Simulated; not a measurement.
A periodic model of amorphous Hf33O66 on monolayer 1H MoS2 (0001): the first 36 atoms (Mo12S24) started as the crystal, and the film has two interfaces. The film was packed at random, melted and quenched on the CHGNet potential while the crystal's atoms were held, annealed with the faces free, and all was then relaxed with DFT. O atoms were pushed apart under 1.9 Å during the dynamics, to hinder bonds among them. The hot cell started wider than the set density and was brought back towards it in steps. It is the lowest in DFT energy of 8 quenches. It is a model cell: composition and starting density were chosen by hand. No dispersion term was used. The lateral cell is the crystal's; c was held. The relaxation (PBE, scalar-relativistic without spin-orbit coupling (plane waves to 420 eV, PAW)) ran on the zone centre alone; on a 3×2×1 Γ-centred mesh force components of up to 0.14 eV/Å and stress components of up to 0.6 GPa stay. No test for moments was completed at PBE. It is one small, fast-quenched sample.

```yaml
crystal:
  lattice:
    - [9.55396, 0.00000, 0.00000]
    - [0.00000, 11.03196, 0.00000]
    - [0.00000, 0.00000, 20.87811]
  atoms:
    - { symbol: Mo, position: [0.01283, 0.10586, 0.08877] }
    - { symbol: Mo, position: [0.18077, 0.35595, 0.08925] }
    - { symbol: Mo, position: [0.01415, 0.60538, 0.08961] }
    - { symbol: Mo, position: [0.17988, 0.85642, 0.08895] }
    - { symbol: Mo, position: [0.34674, 0.10616, 0.08850] }
    - { symbol: Mo, position: [0.51352, 0.35631, 0.08854] }
    - { symbol: Mo, position: [0.34724, 0.60607, 0.08924] }
    - { symbol: Mo, position: [0.51296, 0.85676, 0.08846] }
    - { symbol: Mo, position: [0.67927, 0.10616, 0.08814] }
    - { symbol: Mo, position: [0.84711, 0.35583, 0.08937] }
    - { symbol: Mo, position: [0.68036, 0.60560, 0.08922] }
    - { symbol: Mo, position: [0.84660, 0.85599, 0.08844] }
    - { symbol: S, position: [0.17933, 0.02365, 0.01378] }
    - { symbol: S, position: [0.01365, 0.27363, 0.01457] }
    - { symbol: S, position: [0.18127, 0.52297, 0.01543] }
    - { symbol: S, position: [0.01453, 0.77228, 0.01481] }
    - { symbol: S, position: [0.51276, 0.02364, 0.01354] }
    - { symbol: S, position: [0.34710, 0.27330, 0.01352] }
    - { symbol: S, position: [0.51378, 0.52350, 0.01414] }
    - { symbol: S, position: [0.34597, 0.77358, 0.01360] }
    - { symbol: S, position: [0.84632, 0.02315, 0.01369] }
    - { symbol: S, position: [0.68091, 0.27410, 0.01388] }
    - { symbol: S, position: [0.84755, 0.52254, 0.01473] }
    - { symbol: S, position: [0.67903, 0.77243, 0.01417] }
    - { symbol: S, position: [0.18034, 0.02361, 0.16346] }
    - { symbol: S, position: [0.01427, 0.27260, 0.16397] }
    - { symbol: S, position: [0.18128, 0.52302, 0.16450] }
    - { symbol: S, position: [0.01310, 0.77343, 0.16376] }
    - { symbol: S, position: [0.51311, 0.02345, 0.16348] }
    - { symbol: S, position: [0.34752, 0.27288, 0.16362] }
    - { symbol: S, position: [0.51370, 0.52292, 0.16395] }
    - { symbol: S, position: [0.34699, 0.77398, 0.16361] }
    - { symbol: S, position: [0.84462, 0.02361, 0.16270] }
    - { symbol: S, position: [0.67903, 0.27304, 0.16335] }
    - { symbol: S, position: [0.84686, 0.52295, 0.16437] }
    - { symbol: S, position: [0.67972, 0.77388, 0.16335] }
    - { symbol: Hf, position: [0.36027, 0.14926, 0.38296] }
    - { symbol: Hf, position: [0.07802, 0.39072, 0.82041] }
    - { symbol: Hf, position: [0.68509, 0.04374, 0.46006] }
    - { symbol: Hf, position: [0.43569, 0.54076, 0.77565] }
    - { symbol: Hf, position: [0.36629, 0.99472, 0.51723] }
    - { symbol: Hf, position: [0.57141, 0.99050, 0.77847] }
    - { symbol: Hf, position: [0.79910, 0.19565, 0.82776] }
    - { symbol: Hf, position: [0.03339, 0.67727, 0.84191] }
    - { symbol: Hf, position: [0.16394, 0.64772, 0.70461] }
    - { symbol: Hf, position: [0.16737, 0.35348, 0.65937] }
    - { symbol: Hf, position: [0.41113, 0.21521, 0.83120] }
    - { symbol: Hf, position: [0.42301, 0.66989, 0.50135] }
    - { symbol: Hf, position: [0.55231, 0.27905, 0.66986] }
    - { symbol: Hf, position: [0.77576, 0.49703, 0.71915] }
    - { symbol: Hf, position: [0.89419, 0.84928, 0.35235] }
    - { symbol: Hf, position: [0.66339, 0.30567, 0.35075] }
    - { symbol: Hf, position: [0.41998, 0.82260, 0.66018] }
    - { symbol: Hf, position: [0.99243, 0.41280, 0.39561] }
    - { symbol: Hf, position: [0.37396, 0.32113, 0.52726] }
    - { symbol: Hf, position: [0.35079, 0.81673, 0.84465] }
    - { symbol: Hf, position: [0.74723, 0.70375, 0.56638] }
    - { symbol: Hf, position: [0.05416, 0.51613, 0.54054] }
    - { symbol: Hf, position: [0.14079, 0.99509, 0.63665] }
    - { symbol: Hf, position: [0.12580, 0.03745, 0.83174] }
    - { symbol: Hf, position: [0.64048, 0.60123, 0.38693] }
    - { symbol: Hf, position: [0.88176, 0.89280, 0.72185] }
    - { symbol: Hf, position: [0.32001, 0.48281, 0.38991] }
    - { symbol: Hf, position: [0.77870, 0.29120, 0.53790] }
    - { symbol: Hf, position: [0.97723, 0.12200, 0.33923] }
    - { symbol: Hf, position: [0.90295, 0.19423, 0.67953] }
    - { symbol: Hf, position: [0.71982, 0.98853, 0.59985] }
    - { symbol: Hf, position: [0.11012, 0.79263, 0.49802] }
    - { symbol: Hf, position: [0.66971, 0.73075, 0.84885] }
    - { symbol: O, position: [0.67764, 0.23464, 0.43995] }
    - { symbol: O, position: [0.78889, 0.07016, 0.75223] }
    - { symbol: O, position: [0.38095, 0.64827, 0.69115] }
    - { symbol: O, position: [0.58022, 0.33116, 0.56530] }
    - { symbol: O, position: [0.11747, 0.17232, 0.64269] }
    - { symbol: O, position: [0.90981, 0.32932, 0.61405] }
    - { symbol: O, position: [0.79790, 0.81846, 0.64037] }
    - { symbol: O, position: [0.21988, 0.65226, 0.53867] }
    - { symbol: O, position: [0.79250, 0.46893, 0.37184] }
    - { symbol: O, position: [0.55834, 0.44491, 0.70583] }
    - { symbol: O, position: [0.94765, 0.68564, 0.53374] }
    - { symbol: O, position: [0.55664, 0.04959, 0.54355] }
    - { symbol: O, position: [0.90057, 0.33847, 0.85864] }
    - { symbol: O, position: [0.40248, 0.48922, 0.49277] }
    - { symbol: O, position: [0.11206, 0.52941, 0.87951] }
    - { symbol: O, position: [0.81858, 0.11491, 0.52727] }
    - { symbol: O, position: [0.19552, 0.81127, 0.65957] }
    - { symbol: O, position: [0.19568, 0.22512, 0.83949] }
    - { symbol: O, position: [0.07592, 0.99870, 0.74169] }
    - { symbol: O, position: [0.03523, 0.29738, 0.73486] }
    - { symbol: O, position: [0.00440, 0.24090, 0.41171] }
    - { symbol: O, position: [0.91829, 0.01360, 0.64238] }
    - { symbol: O, position: [0.48236, 0.01597, 0.42580] }
    - { symbol: O, position: [0.04140, 0.79332, 0.40926] }
    - { symbol: O, position: [0.24468, 0.67275, 0.79683] }
    - { symbol: O, position: [0.50985, 0.19727, 0.32351] }
    - { symbol: O, position: [0.93963, 0.08189, 0.86327] }
    - { symbol: O, position: [0.58686, 0.94927, 0.67783] }
    - { symbol: O, position: [0.85400, 0.70385, 0.88668] }
    - { symbol: O, position: [0.73297, 0.73577, 0.34257] }
    - { symbol: O, position: [0.73993, 0.88422, 0.51702] }
    - { symbol: O, position: [0.08515, 0.52867, 0.64034] }
    - { symbol: O, position: [0.66227, 0.60181, 0.77798] }
    - { symbol: O, position: [0.70759, 0.17082, 0.63507] }
    - { symbol: O, position: [0.32132, 0.83066, 0.47802] }
    - { symbol: O, position: [0.84001, 0.00589, 0.39495] }
    - { symbol: O, position: [0.52190, 0.75024, 0.58139] }
    - { symbol: O, position: [0.13096, 0.51337, 0.44814] }
    - { symbol: O, position: [0.15616, 0.44214, 0.33485] }
    - { symbol: O, position: [0.24385, 0.45616, 0.73878] }
    - { symbol: O, position: [0.00047, 0.75502, 0.74887] }
    - { symbol: O, position: [0.52681, 0.45760, 0.34723] }
    - { symbol: O, position: [0.44086, 0.38995, 0.83005] }
    - { symbol: O, position: [0.72524, 0.85009, 0.78035] }
    - { symbol: O, position: [0.96511, 0.53590, 0.77136] }
    - { symbol: O, position: [0.60641, 0.14178, 0.85337] }
    - { symbol: O, position: [0.36164, 0.29230, 0.63280] }
    - { symbol: O, position: [0.18341, 0.37362, 0.55800] }
    - { symbol: O, position: [0.83292, 0.23796, 0.30570] }
    - { symbol: O, position: [0.14127, 0.85542, 0.86419] }
    - { symbol: O, position: [0.46996, 0.65872, 0.85670] }
    - { symbol: O, position: [0.64759, 0.63599, 0.48250] }
    - { symbol: O, position: [0.34629, 0.02438, 0.83714] }
    - { symbol: O, position: [0.97091, 0.95671, 0.28963] }
    - { symbol: O, position: [0.42757, 0.65013, 0.40186] }
    - { symbol: O, position: [0.35577, 0.31592, 0.42165] }
    - { symbol: O, position: [0.29989, 0.15382, 0.49321] }
    - { symbol: O, position: [0.47479, 0.16731, 0.74271] }
    - { symbol: O, position: [0.18909, 0.11270, 0.33674] }
    - { symbol: O, position: [0.89526, 0.42357, 0.49401] }
    - { symbol: O, position: [0.41743, 0.86096, 0.75654] }
    - { symbol: O, position: [0.55096, 0.88274, 0.86649] }
    - { symbol: O, position: [0.12270, 0.95201, 0.54224] }
    - { symbol: O, position: [0.76896, 0.56973, 0.63249] }
    - { symbol: O, position: [0.34724, 0.98308, 0.61590] }
    - { symbol: O, position: [0.76194, 0.30733, 0.73775] }
```

Bonds are counted up to Mo-Mo 3.04 Å, Mo-S 2.67 Å, Mo-Hf 3.19 Å, Mo-O 2.42 Å, S-S 2.46 Å, S-Hf 2.83 Å, S-O 2.05 Å, Hf-Hf 3.34 Å, Hf-O 2.76 Å, O-O 1.58 Å. Two cations that share two anions don't count as bonded, nor two that share one unless they lie closer than Mo-Mo 2.95 Å, Mo-S 2.60 Å, Mo-Hf 3.10 Å, S-S 2.25 Å, S-Hf 2.75 Å, Hf-Hf 3.25 Å. Bonds from atoms of the crystal to atoms of the film: none.

At PBE the highest filled and lowest empty level of the cell lie 1.58 eV apart on a 3×2×1 Γ-centred mesh and 1.58 eV at the zone centre alone. Single points at the zone centre follow on the same geometry (r2SCAN at 500 eV). Shares are charges in the atoms' smoothed Voronoi cells, summed over 1 Å slices within the crystal's planes.

What gap do r2SCAN give at the zone centre, and where do the two edge levels lie?


```
functional  gap at the zone centre (eV)  share of the highest filled level in the crystal's slices  share of the lowest empty level there
----------  ---------------------------  ---------------------------------------------------------  -------------------------------------
PBE                                1.58                                                       0.94                                   1.00
r2SCAN                             1.67                                                       0.94                                   1.00
```
At r2SCAN the highest filled level lies in the crystal and the lowest empty one in the crystal. With both there, this is a gap of the thin crystal layer with its faces, not of the bulk crystal.
